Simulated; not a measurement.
Consider BN in the zinc blende structure (space group F-43m, No. 216; a = 3.605 Å).

All numbers come from plane-wave PAW DFT at the PBEsol level (unnamed code 420 eV), spin-orbit coupling left out, earlier PAW set.

Before the change:

```
Property                       Value
-------------------  ---------------
Pressure                   -0.01 GPa
Smallest direct gap          8.80 eV
Hole mass, [100]     0.51, 0.52, 0.52 mₑ (at Γ)
Gap character        indirect, Γ → X
```

The change: every lattice vector is shortened by 5.06 %; the atoms relax in the strained cell.

**Question.** What does the calculation give for the pressure after the change?

**Answer.** The pressure rises by 79.56 GPa (-0.01 GPa → 79.55 GPa).

**Question.** What does the calculation give for the smallest direct gap after the change?

**Answer.** The smallest direct gap goes up by 0.74 eV to 9.54 eV.

**Question.** What happens to the hole mass?

**Answer.** The hole mass (degenerate bands, along [100]) goes from 0.51, 0.52, 0.52 mₑ (at Γ) to 0.48, 0.48, 0.57 mₑ (at Γ).

**Question.** What happens to the gap character?

**Answer.** The gap character is still indirect, Γ → X.

Masses are band curvatures over ±0.01 Å⁻¹ around the edge. Whether these cells are dynamically stable was not tested.
